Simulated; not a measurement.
Unnamed-code run on AuBr (I4_1/amd, 8 atoms in the cell): self-consistent single point.

Method: PBEsol, PAW files made with PBE (plane waves; the unnamed code).

The change in words: lattice scaled by 0.98. Reference geometry:
```
CELL_PARAMETERS angstrom
     -3.58466     3.58466     4.58394
      3.58466    -3.58466     4.58394
      3.58466     3.58466    -4.58394
ATOMIC_POSITIONS crystal
  Au 0.87500 0.62500 0.75000
  Au 0.37500 0.12500 0.25000
  Au 0.87500 0.12500 0.25000
  Au 0.87500 0.12500 0.75000
  Br 0.44733 0.94733 0.50000
  Br 0.69733 0.69733 0.00000
  Br 0.30267 0.30267 0.00000
  Br 0.05267 0.55267 0.50000
```

Reference input (self-consistent single point, DFT, PBEsol, plane waves, PAW files made with PBE): kpoints.mp_grid.grid = 3 3 3; hamiltonian.xc = pbesol; hamiltonian.pseudopotentials = {kind: paw} (the program's default PAW files); scf.occupations.method = fixed. This run's input differs from it in these lines:

```diff
@@ -2,5 +2,5 @@
   lattice:
-    - [-3.584660, 3.584660, 4.583935]
-    - [3.584660, -3.584660, 4.583935]
-    - [3.584660, 3.584660, -4.583935]
+    - [-3.512967, 3.512967, 4.492256]
+    - [3.512967, -3.512967, 4.492256]
+    - [3.512967, 3.512967, -4.492256]
   atoms:
```

Log, with long lists cut:

```
SCF iter   1: F=—  HF=-62982.033984 eV  |F-HF|=—  |Δ(HF+E_count)|=         —  Δρ=3.19e-2  dr2=1.97e0  ethr=3.10e-3  ⟨swp⟩=5.2  Hψ=1248  notcnv=0  defer=51
all-band conjugate gradients solve this SCF's bands
preconditioner: auto → Resta (q_TF=auto, 2.405 Å⁻¹)
SCF iter   2: F=—  HF=-62981.558077 eV  |F-HF|=—  |Δ(HF+E_count)|=   4.76e-1  Δρ=1.53e-2  dr2=5.38e-1  ethr=1.89e-3  ⟨swp⟩=2.0  Hψ=451  notcnv=0  defer=52
   [... lines left out ...]
SCF iter   5: F=—  HF=-62981.380778 eV  |F-HF|=—  |Δ(HF+E_count)|=   4.58e-4  Δρ=2.64e-4  dr2=2.02e-4  ethr=5.35e-6  ⟨swp⟩=2.0  Hψ=557  notcnv=0  defer=54
SCF iter   6: F=—  HF=-62981.380953 eV  |F-HF|=—  |Δ(HF+E_count)|=   1.75e-4  Δρ=5.98e-5  dr2=9.25e-6  ethr=1.95e-7  ⟨swp⟩=2.0  Hψ=563  notcnv=0  defer=54
SCF iter   7: F=—  HF=-62981.380883 eV  |F-HF|=—  |Δ(HF+E_count)|=   7.05e-5  Δρ=1.23e-5  dr2=4.07e-7  ethr=8.89e-9  ⟨swp⟩=2.0  Hψ=563  notcnv=0  defer=32
SCF iter   8: F=-62981.380883 eV  HF=-62981.380883 eV  |F-HF|=1.21e-8  |Δ(HF+E_count)|=   7.16e-7  Δρ=2.62e-6  dr2=1.49e-8  ethr=9.62e-11  ⟨swp⟩=14.7  Hψ=2124  notcnv=0
SCF 1 converged in 8 iterations: F = -62981.380883 eV  dr2 = 1.49e-8
Free energy (F): -62981.380883 eV
Internal energy: -62981.380883 eV  (E = F + TS)
E sigma→0 (E₀):  -62981.380883 eV
Fermi energy:    7.046711 eV
--- Forces (eV/Å), atoms counted from 1 ---
  atom   1  Au     0.00000000    -0.00000000     0.00000000
  atom   2  Au     0.00000000     0.00000000     0.00000000
  atom   3  Au     0.00000000     0.00000000     0.00000000
  atom   4  Au     0.00000000     0.00000000     0.00000000
  atom   5  Br     0.00000000    -0.00000000    -0.56937556
  atom   6  Br     0.00000000    -0.00000000    -0.56937556
  atom   7  Br    -0.00000000    -0.00000000     0.56937556
  atom   8  Br    -0.00000000    -0.00000000     0.56937556
--- Stress (GPa, compression-positive) ---
        1.695287       0.000000       0.000000
        0.000000       1.695287       0.000000
        0.000000       0.000000       2.512596
  P = ⅓ Tr σ = 1.9677 GPa (19.677 kbar)
  The stress holds the Pulay correction. Without it, at fixed plane waves, as pw.x and ABINIT print it: P = 1.9447 GPa
```

The run converged in 8 iterations. Against the reference run the free energy goes up by 2.5 meV/atom, the pressure goes from -1.29 to 1.97 GPa, the largest force goes from 0.196 to 0.569 eV/Å and the gap on the mesh goes from 1.927 to 1.661 eV.

The starting cell comes from a database of computed structures (which also holds hypothetical and non-ambient phases and stackings), without a prior relaxation at this level. For this run, on top of that: lattice scaled by 0.98. Spin-orbit coupling is off. The unnamed code's pressure includes its estimate of the finite-basis (Pulay) stress.

Keys are those of the unnamed code.
